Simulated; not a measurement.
MgB₄ (Pnma, No. 62) was calculated with PBE-D4 (PAW).

Numerical settings: plane-wave cutoff 500 eV, scalar-relativistic PAW data made under PBE.

Computed at the level's own relaxed cell.

Estimate the volume per atom that the calculation returns.


- volume per atom = 8.73 Å³/atom

Note: a distance lies near a switch of the dispersion term, which can move the cell.

Static lattice: no zero-point or thermal effects.

The program is a first-principles code.
